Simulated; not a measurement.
# AlRu: response to strain

Take AlRu in the CsCl type structure (space group Pm-3m, No. 221; a = 2.983 Å; relaxed with 0.1 eV smearing) as the base.

Strains are applied to the cell and any free atomic positions relax.

The values are results of DFT with r2SCAN, PAW potentials and a 500 eV plane-wave cutoff, without spin-orbit coupling, not measurements.

Candidates:
(a) isotropic strain +3.00 %
(b) isotropic strain +1.00 %
(c) isotropic strain +2.00 %
(d) isotropic strain +0.50 %
(e) isotropic strain +2.50 %

Notes on the quantities. energy relative to the base: free energy F.

Problem. Estimate the energy of each relative to the base, in meV/atom, and list them from the lowest.

Solution. (d) isotropic strain +0.50 % (+2.0 meV/atom), (b) isotropic strain +1.00 % (+7.9 meV/atom), (c) isotropic strain +2.00 % (+31 meV/atom), (e) isotropic strain +2.50 % (+47 meV/atom), (a) isotropic strain +3.00 % (+67 meV/atom)

Whether these cells are dynamically stable was not tested. The final runs are not spin-polarised.
